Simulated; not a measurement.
Pressure series in hypothetical Pm-3n SiC

Base system: SiC (space group Pm-3n, No. 223; a hypothetical phase, not in the database extracts checked).

```
CELL_PARAMETERS angstrom
      5.35738     0.00000     0.00000
      0.00000     5.35738     0.00000
      0.00000     0.00000     5.35738
ATOMIC_POSITIONS crystal
  Si 0.25000 0.00000 0.50000
  Si 0.50000 0.25000 0.00000
  Si 0.50000 0.75000 0.00000
  Si 0.75000 0.00000 0.50000
  Si 0.00000 0.50000 0.75000
  Si 0.00000 0.50000 0.25000
  C  0.25000 0.50000 0.00000
  C  0.00000 0.25000 0.50000
  C  0.00000 0.75000 0.50000
  C  0.75000 0.50000 0.00000
  C  0.50000 0.00000 0.75000
  C  0.50000 0.00000 0.25000
```

Cell and atoms are relaxed at each pressure.

Levels (PAW): PBE (420 eV, no spin-orbit coupling); PBEsol (420 eV, no spin-orbit coupling).

The base cell above is that of PBE; each level relaxes its own structures.

| case | shortest interatomic distance, PBE | shortest interatomic distance, PBEsol |
|---|---|---|
| pressure −2 GPa | 1.902 Å | 1.892 Å |
| pressure −1 GPa | 1.898 Å | 1.889 Å |
| pressure 0.3 GPa | 1.893 Å | 1.884 Å |
| pressure 0.7 GPa | 1.891 Å | 1.882 Å |
| pressure 1.5 GPa | 1.889 Å | 1.880 Å |
| pressure 3 GPa | 1.883 Å | 1.874 Å |
| pressure 5 GPa | 1.876 Å | 1.868 Å |
| pressure 7.5 GPa | 1.868 Å | 1.860 Å |
| pressure 10 GPa | 1.860 Å | 1.852 Å |

PBE lies above PBEsol in every row. They put the cases in the same order.

Load acts through the strain it causes; cell and atoms are relaxed under it. Whether these cells are dynamically stable was not tested. Competing high-pressure phases were not computed.
